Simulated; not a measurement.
**TiSi2 under a change: Si → S**

The parent structure is TiSi₂ (space group Cmcm, No. 63; a = 3.5147 Å, b = 13.3491 Å, c = 3.5570 Å).

It is then changed as follows: S takes the place of Si on all its sites, then cell and atoms are relaxed.

All numbers come from an electronic-structure code, PBEsol, PAW, cutoff 420 eV, scalar-relativistic without spin-orbit coupling, earlier PAW set. k-mesh 15×15×11 (Γ-centred); smearing 0.05 eV (Fermi–Dirac), for the changed cell.

* **Volume per atom**: 14.48 Å³ (base 13.91 Å³)
* **Density**: 4.28 g/cm³ (base 4.14 g/cm³)
* **Shortest interatomic distance**: 4.659 bohr (base 4.524 bohr)
* **Band gap**: zero (base zero)

Whether these cells are dynamically stable was not tested. As relaxed here, TiS2 is a hypothetical phase, not in the database extracts checked. All final runs are without spin polarisation. TiS2 changed shape or symmetry markedly on relaxing and may have left the parent's structure type. TiS2 has a high density of states at the Fermi level and may be magnetic at this level.
